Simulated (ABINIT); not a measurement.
ABINIT run on CaS (Fm-3m, 2 atoms in the cell): self-consistent single point.

Level of theory: LDA (PW92), norm-conserving pseudopotentials (PseudoDojo nc-sr-04 LDA standard) (plane waves; ABINIT 10.0.3).

```xyz
2
Lattice="0.0000 2.8524 2.8524 2.8524 0.0000 2.8524 2.8524 2.8524 0.0000" Properties=species:S:1:pos:R:3 pbc="T T T"
Ca     0.0000     0.0000     0.0000
S      2.8524     2.8524     2.8524
```

Reference input (self-consistent single point, DFT, PBEsol, plane waves, norm-conserving pseudopotentials (PseudoDojo nc-sr-04 PBEsol standard)): pseudos = [Ca.upf, S.upf]; ecut = 925 eV; ixc = -116133; occopt = 1; ngkpt = 8 8 8; nshiftk = 1; shiftk = 0 0 0; potentials = PseudoDojo nc-sr-04 PBEsol standard; nband = 12; kptopt = 1; nstep = 80; toldfe = 1e-09 Ha. This run's input differs from it in these lines:

```diff
@@ -1,2 +1,2 @@
-# CaS, PseudoDojo nc-sr-04 PBEsol standard
+# CaS, PseudoDojo nc-sr-04 LDA standard
 pp_dirpath "./"
@@ -15,4 +15,4 @@
          0.5000000000    0.5000000000    0.5000000000
-ecut 925 eV
-ixc -116133
+ecut 980 eV
+ixc 7
 occopt 1
```

Its files differ too (potentials: PseudoDojo nc-sr-04 PBEsol standard → PseudoDojo nc-sr-04 LDA standard).

Output, abridged:

```
--- !BeginCycle
solver: {iscf: 7, nstep: 80, nline: 4, wfoptalg: 0, }
tolerances: {toldfe: 1.00E-09, }
...

     iter   Etot(hartree)      deltaE(h)  residm     vres2
 ETOT  1  -49.866820417408    -4.987E+01 6.831E-02 1.316E+02
 ETOT  2  -49.890308042746    -2.349E-02 4.048E-02 7.194E+01
 ETOT  3  -49.898202225973    -7.894E-03 3.898E-03 1.302E-01
 ETOT  4  -49.898242251667    -4.003E-05 5.480E-03 5.610E-03
 ETOT  5  -49.898243519344    -1.268E-06 1.557E-03 1.685E-03
 ETOT  6  -49.898243728969    -2.096E-07 1.399E-03 1.603E-06
 ETOT  7  -49.898243730809    -1.840E-09 1.691E-03 2.395E-07
 ETOT  8  -49.898243730921    -1.120E-10 1.188E-03 1.444E-09
 ETOT  9  -49.898243730929    -7.894E-12 1.267E-03 2.241E-09
 At SCF step    9, etot is converged :
  for the second time, diff in etot=  7.894E-12 < toldfe=  1.000E-09

 Cartesian components of stress tensor (hartree/bohr^3)
  sigma(1 1)=  1.49224176E-04  sigma(3 2)=  0.00000000E+00
  sigma(2 2)=  1.49224176E-04  sigma(3 1)=  0.00000000E+00
  sigma(3 3)=  1.49224176E-04  sigma(2 1)=  0.00000000E+00

 ----iterations are completed or convergence reached----

 reduced coordinates (array xred) for    2 atoms
       0.000000000000      0.000000000000      0.000000000000
       0.500000000000      0.500000000000      0.500000000000
 cartesian forces (eV/Angstrom) at end:
    1     -0.00000000000000    -0.00000000000000    -0.00000000000000
    2     -0.00000000000000    -0.00000000000000    -0.00000000000000
 frms,max,avg= 0.0000000E+00 0.0000000E+00   0.000E+00  0.000E+00  0.000E+00 e/A
   [... lines left out ...]
 Fermi (or HOMO) energy (eV) =   3.91797   Average Vxc (eV)=  -9.76883
   [... lines left out ...]
total_energy        : -4.98982437309287E+01
total_energy_eV     : -1.35780026410214E+03
band_energy         : -6.10713784859178E+00
...

-Cartesian components of stress tensor (GPa)         [Pressure= -4.3903E+00 GPa]
- sigma(1 1)=  4.39032610E+00  sigma(3 2)=  0.00000000E+00
- sigma(2 2)=  4.39032610E+00  sigma(3 1)=  0.00000000E+00
- sigma(3 3)=  4.39032610E+00  sigma(2 1)=  0.00000000E+00

 Calculation completed.
```

The run converged in 9 iterations. Against the reference run the pressure goes from -2.23 to -4.39 GPa and the gap on the mesh goes from 2.253 to 2.164 eV.

The starting cell comes from a database of computed structures (which also holds hypothetical and non-ambient phases and stackings), without a prior relaxation at this level. With a pressure of about -4 GPa the cell is away from its equilibrium volume at this level.
